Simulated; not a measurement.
**How far PBE and PBEsol part for Ba**

The reference is Ba in the bcc (W type) structure (space group Im-3m, No. 229; a = 5.021 Å).

(Cell as relaxed with PBE.)

Levels (PAW): PBE (420 eV, no SOC); PBEsol (420 eV, no SOC).

Each level relaxes its own structure.

```csv
quantity,PBE,PBEsol
volume per atom,63.30 Å³,58.13 Å³
lattice parameter a,5.021 Å,4.881 Å
band gap,zero,zero
```

PBE's volume per atom lies 5.17 Å³ above PBEsol's (8.9 %); PBE's lattice parameter a lies 0.1407 Å above PBEsol's (2.9 %); the two agree on the band gap. Neither level is exact; PBEsol is the comparison here, not a measurement.

Stability against distortions was not tested. The base started in Cmcm and relaxed to Im-3m at this level.
